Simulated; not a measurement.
The starting structures come from a database of crystals and need not be the phases stable at ambient conditions.

 Where the default PAW files enter, the runs use the earlier of the program's two default sets.

Given:

```
SnO2
1.0
    3.24090     0.00000     0.00000
    0.00000     4.78800     0.00000
    0.00000     0.00000     4.86658
Sn O
2 4
Direct
  0.50000   0.50000   0.50000
  0.00000   0.00000   0.00000
  0.00000   0.70815   0.32104
  0.00000   0.29185   0.67896
  0.50000   0.20815   0.17896
  0.50000   0.79185   0.82104
```

Space group of this cell: Pnnm. The cell is taken as given; by r2SCAN its mean pressure is -8.3 GPa.

These are r2SCAN (plane waves, PAW) values and carry that method's errors.

The current runs along the normal of the first two printed vectors; no spin-orbit coupling. Scaled by the factor s: the length along the current (ions clamped). Meshes 10×6×6 and 10×6 across the current in all rows.

| s | mean pressure (GPa) | band gap (eV) |
|---|---|---|
| 0.97 | -3.2 | ? |
| 1.00 | -8.3 | 1.41 |
| 1.03 | -12.6 | 1.19 |

Task: Take the slope of the band gap against ln s from the two given rows, extrapolate to s = 0.97, and say what the run there gives.

Result: Slope = (1.19 − 1.41) / ln 1.03 = -7.44 eV. The line gives 1.41 + (-7.44) × ln 0.97 = 1.64 eV. The run gives 1.67 eV, slightly over the line. The difference is too close to the rounding of the gaps to measure the curvature.
